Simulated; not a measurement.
## GePd (model structure, started from the WC type, P-6m2, No. 187, 2 atoms in the cell): c axis length by level of theory

No measured value is used here.

```csv
level (code),value (Å)
PBE,3.984
PBEsol,3.937
PBE-D3(BJ),3.981
r²SCAN,2.847
```

The r²SCAN relaxation ended in a different, flattened cell of the same symmetry (a = 3.722 Å, c = 2.847 Å), while the other three kept a tall one (a = 3.063 Å with PBE, 3.006 Å with PBEsol, 2.999 Å with PBE-D3(BJ)). Its c axis therefore isn't comparable with theirs as a shift of one and the same structure; whether r²SCAN also has a minimum at the tall cell was not tested.

The crystal itself was run without spin with PBE, PBEsol, PBE-D3(BJ), r²SCAN; a magnetic state was not tried in these runs. The program's density-functional and Hartree–Fock values are scalar-relativistic unless marked +SOC, with PAW data made under PBE.

A model structure was made by putting elements into a prototype or built by hand; it is no filed structure, need not be a known phase, and can be a saddle point held by its symmetry.

The program is a first-principles code.
